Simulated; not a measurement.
Cell of (KTaO3)4/(KNbO3)4 cubic perovskite (001) superlattice on SrTiO3 (KNbO3 held in this type, which need not be the stable form; untilted and non-polar, as the cell's symmetry holds it, where a distortion can lie lower), with its geometry taken from a PBE run:

```yaml
crystal:
  lattice:
    - [3.93647, 0.00000, 0.00000]
    - [0.00000, 3.93647, 0.00000]
    - [0.00000, 0.00000, 32.48644]
  atoms:
    - { symbol: K, position: [0.00000, 0.00000, 0.99826] }
    - { symbol: O, position: [0.50000, 0.50000, 0.99859] }
    - { symbol: Ta, position: [0.50000, 0.50000, 0.06106] }
    - { symbol: O, position: [0.50000, 0.00000, 0.06101] }
    - { symbol: O, position: [0.00000, 0.50000, 0.06101] }
    - { symbol: K, position: [0.00000, 0.00000, 0.12350] }
    - { symbol: O, position: [0.50000, 0.50000, 0.12353] }
    - { symbol: Ta, position: [0.50000, 0.50000, 0.18599] }
    - { symbol: O, position: [0.50000, 0.00000, 0.18599] }
    - { symbol: O, position: [0.00000, 0.50000, 0.18599] }
    - { symbol: K, position: [0.00000, 0.00000, 0.24845] }
    - { symbol: O, position: [0.50000, 0.50000, 0.24845] }
    - { symbol: Ta, position: [0.50000, 0.50000, 0.31091] }
    - { symbol: O, position: [0.50000, 0.00000, 0.31091] }
    - { symbol: O, position: [0.00000, 0.50000, 0.31091] }
    - { symbol: K, position: [0.00000, 0.00000, 0.37340] }
    - { symbol: O, position: [0.50000, 0.50000, 0.37337] }
    - { symbol: Ta, position: [0.50000, 0.50000, 0.43584] }
    - { symbol: O, position: [0.50000, 0.00000, 0.43589] }
    - { symbol: O, position: [0.00000, 0.50000, 0.43589] }
    - { symbol: K, position: [0.00000, 0.00000, 0.49864] }
    - { symbol: O, position: [0.50000, 0.50000, 0.49832] }
    - { symbol: Nb, position: [0.50000, 0.50000, 0.56085] }
    - { symbol: O, position: [0.50000, 0.00000, 0.56090] }
    - { symbol: O, position: [0.00000, 0.50000, 0.56090] }
    - { symbol: K, position: [0.00000, 0.00000, 0.62341] }
    - { symbol: O, position: [0.50000, 0.50000, 0.62337] }
    - { symbol: Nb, position: [0.50000, 0.50000, 0.68591] }
    - { symbol: O, position: [0.50000, 0.00000, 0.68592] }
    - { symbol: O, position: [0.00000, 0.50000, 0.68592] }
    - { symbol: K, position: [0.00000, 0.00000, 0.74845] }
    - { symbol: O, position: [0.50000, 0.50000, 0.74845] }
    - { symbol: Nb, position: [0.50000, 0.50000, 0.81099] }
    - { symbol: O, position: [0.50000, 0.00000, 0.81099] }
    - { symbol: O, position: [0.00000, 0.50000, 0.81099] }
    - { symbol: K, position: [0.00000, 0.00000, 0.87349] }
    - { symbol: O, position: [0.50000, 0.50000, 0.87353] }
    - { symbol: Nb, position: [0.50000, 0.50000, 0.93606] }
    - { symbol: O, position: [0.50000, 0.00000, 0.93600] }
    - { symbol: O, position: [0.00000, 0.50000, 0.93600] }
```

Method: HSE06 (plane waves to 420 eV, PAW). Scalar-relativistic, without spin–orbit coupling; the runs are not spin-polarised. Its k-point mesh 4×4×1, Fermi–Dirac width 0.01 eV. HSE06 ran on meshes of its own (4×4×1); its edges and gaps are taken over the mesh and over extra points off it, mostly where PBE has its edges.

Task: Give the plane-averaged electrostatic potential energy of an electron along the normal (the smooth PAW potential), about its mean over the cell.

Result: (z (Å), V (eV)): (0.000, -1.66); (0.578, 4.53); (1.155, 4.18); (1.588, -4.84); (2.166, -9.17); (2.743, 3.37); (3.321, 5.14); (3.898, -1.44); (4.332, 0.34); (4.909, 5.91); (5.487, -0.74); (6.064, -10.57); (6.642, 0.35); (7.075, 5.67); (7.652, 1.61); (8.230, -1.18); (8.807, 5.48); (9.385, 2.72); (9.818, -7.40); (10.396, -7.13); (10.973, 4.56); (11.551, 3.86); (12.128, -1.72); (12.561, 1.78); (13.139, 5.62); (13.716, -3.65); (14.294, -9.80); (14.872, 2.70); (15.305, 5.98); (15.882, 0.26); (16.460, -0.23); (17.037, 5.93); (17.470, 3.17); (18.048, -10.42); (18.626, -5.50); (19.203, 5.61); (19.781, 2.37); (20.214, -1.68); (20.791, 3.35); (21.369, 5.09); (21.946, -7.20); (22.524, -9.26); (22.957, 1.77); (23.535, 5.81); (24.112, -0.83); (24.690, 1.06); (25.267, 5.99); (25.700, 1.11); (26.278, -11.49); (26.855, -2.62); (27.433, 6.00); (28.011, 0.95); (28.444, -1.62); (29.021, 4.74); (29.599, 4.04); (30.176, -9.44); (30.754, -7.00); (31.187, 3.59); (31.765, 4.98); (32.342, -1.52)
